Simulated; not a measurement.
Start of a relaxation of (SrS)6/(GeTe)6 rock salt (001) superlattice on SrS (GeTe held in this type, which need not be the stable form):

```yaml
crystal:
  lattice:
    - [4.28289, 0.00000, 0.00000]
    - [0.00000, 4.28289, 0.00000]
    - [0.00000, 0.00000, 36.08657]
  atoms:
    - { symbol: Sr, position: [0.00000, 0.00000, 0.00000] }
    - { symbol: S, position: [0.50000, 0.50000, 0.00000] }
    - { symbol: Sr, position: [0.50000, 0.50000, 0.08392] }
    - { symbol: S, position: [0.00000, 0.00000, 0.08392] }
    - { symbol: Sr, position: [0.00000, 0.00000, 0.16784] }
    - { symbol: S, position: [0.50000, 0.50000, 0.16784] }
    - { symbol: Sr, position: [0.50000, 0.50000, 0.25177] }
    - { symbol: S, position: [0.00000, 0.00000, 0.25177] }
    - { symbol: Sr, position: [0.00000, 0.00000, 0.33569] }
    - { symbol: S, position: [0.50000, 0.50000, 0.33569] }
    - { symbol: Sr, position: [0.50000, 0.50000, 0.41961] }
    - { symbol: S, position: [0.00000, 0.00000, 0.41961] }
    - { symbol: Ge, position: [0.00000, 0.00000, 0.50294] }
    - { symbol: Te, position: [0.50000, 0.50000, 0.50294] }
    - { symbol: Ge, position: [0.50000, 0.50000, 0.58569] }
    - { symbol: Te, position: [0.00000, 0.00000, 0.58569] }
    - { symbol: Ge, position: [0.00000, 0.00000, 0.66843] }
    - { symbol: Te, position: [0.50000, 0.50000, 0.66843] }
    - { symbol: Ge, position: [0.50000, 0.50000, 0.75118] }
    - { symbol: Te, position: [0.00000, 0.00000, 0.75118] }
    - { symbol: Ge, position: [0.00000, 0.00000, 0.83392] }
    - { symbol: Te, position: [0.50000, 0.50000, 0.83392] }
    - { symbol: Ge, position: [0.50000, 0.50000, 0.91667] }
    - { symbol: Te, position: [0.00000, 0.00000, 0.91667] }
```

These are PBE (plane waves to 420 eV, PAW) values and carry that method's errors. Scalar-relativistic, without spin–orbit coupling. Its k-point mesh 7×7×1, Fermi–Dirac width 0.01 eV.

Held fixed: cell quantities a, b, angles; free forces relaxed under 0.02 eV/Å.

**Question.** What does it relax into, and how much energy is released?

**Answer.** The energy falls by 0.281 eV, and the end has space group P4/nmm, which the start had and the run cannot lower.

```yaml
crystal:
  lattice:
    - [4.28289, 0.00000, 0.00000]
    - [0.00000, 4.28289, 0.00000]
    - [0.00000, 0.00000, 36.59894]
  atoms:
    - { symbol: Sr, position: [0.00000, 0.00000, 0.00409] }
    - { symbol: S, position: [0.50000, 0.50000, 0.00222] }
    - { symbol: Sr, position: [0.50000, 0.50000, 0.08542] }
    - { symbol: S, position: [0.00000, 0.00000, 0.08592] }
    - { symbol: Sr, position: [0.00000, 0.00000, 0.16852] }
    - { symbol: S, position: [0.50000, 0.50000, 0.16834] }
    - { symbol: Sr, position: [0.50000, 0.50000, 0.25109] }
    - { symbol: S, position: [0.00000, 0.00000, 0.25127] }
    - { symbol: Sr, position: [0.00000, 0.00000, 0.33419] }
    - { symbol: S, position: [0.50000, 0.50000, 0.33369] }
    - { symbol: Sr, position: [0.50000, 0.50000, 0.41552] }
    - { symbol: S, position: [0.00000, 0.00000, 0.41739] }
    - { symbol: Ge, position: [0.00000, 0.00000, 0.50430] }
    - { symbol: Te, position: [0.50000, 0.50000, 0.50620] }
    - { symbol: Ge, position: [0.50000, 0.50000, 0.58458] }
    - { symbol: Te, position: [0.00000, 0.00000, 0.58464] }
    - { symbol: Ge, position: [0.00000, 0.00000, 0.67074] }
    - { symbol: Te, position: [0.50000, 0.50000, 0.66902] }
    - { symbol: Ge, position: [0.50000, 0.50000, 0.74887] }
    - { symbol: Te, position: [0.00000, 0.00000, 0.75059] }
    - { symbol: Ge, position: [0.00000, 0.00000, 0.83503] }
    - { symbol: Te, position: [0.50000, 0.50000, 0.83497] }
    - { symbol: Ge, position: [0.50000, 0.50000, 0.91530] }
    - { symbol: Te, position: [0.00000, 0.00000, 0.91340] }
```
